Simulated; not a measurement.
## What S → Se does to TiS2

Consider TiS$_{2}$ in the CdI2 type structure (space group P-3m1, No. 164; a = 3.410 Å, c = 5.741 Å; layered, stacked along the Cartesian z axis).

One thing is altered: full substitution S → Se; the structure is relaxed again.

Calculations: r2SCAN+rVV10 (PAW, no spin-orbit coupling). Γ-centred 15×15×8 mesh, Fermi–Dirac width 0.05 eV, for the changed cell.

| quantity | base | changed | shift |
|---|---|---|---|
| density | 3.22 g/cm³ | 5.17 g/cm³ | +1.956 g/cm³ |
| lattice parameter a | 6.444 bohr | 6.696 bohr | +0.252 bohr |
| c/a ratio | 1.684 | 1.715 | +0.031 |
| space group | P-3m1 (No. 164) | P-3m1 (No. 164) | – |
| shortest interatomic distance | 4.572 bohr | 4.818 bohr | +0.246 bohr |
| band gap | 0.13 eV | zero | – |

No phonon test of stability was made. The final runs are not spin-polarised. A zero or small gap of TiSe2 and TiS2 can be the functional's error rather than a property of the material.
